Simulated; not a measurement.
For Ti (model structure, from the bcc type, Im-3m, No. 229), PBEsol (plane waves, PAW) gives:

```
Item                       Result
-------------------  ------------
lattice parameter a       3.210 Å
bulk modulus B0           113 GPa
cohesive energy      5.73 eV/atom
```

Q: What does r²SCAN (plane waves, PAW) give for the same quantities?

A: 
- lattice constant a: 3.253 Å (goes up by 1.3 %)
- bulk modulus: 111 GPa (stays essentially unchanged)
- cohesive energy: 4.53 eV/atom (decreases by 1.20 eV/atom)

Changes are worked out from the printed values.

Unless a cell is named, each level is at its own relaxed cell (PBEsol 16.54, r²SCAN 17.21 Å³/atom).

The cohesive energies are taken against a free Ti atom with four unpaired electrons (a quintet), whereas the real atom's ground state is a triplet (³F, d²s²).

Caveats: the bulk modulus is −V dP/dV from two relaxed cells at ±2 % in volume (PBEsol, r²SCAN). The program's density-functional and Hartree–Fock values are scalar-relativistic unless marked +SOC, with PAW data made under PBE.

Bcc is titanium's high-temperature phase. In static calculations like these it is a saddle point held by its symmetry, and hcp-like distortions lower its energy.
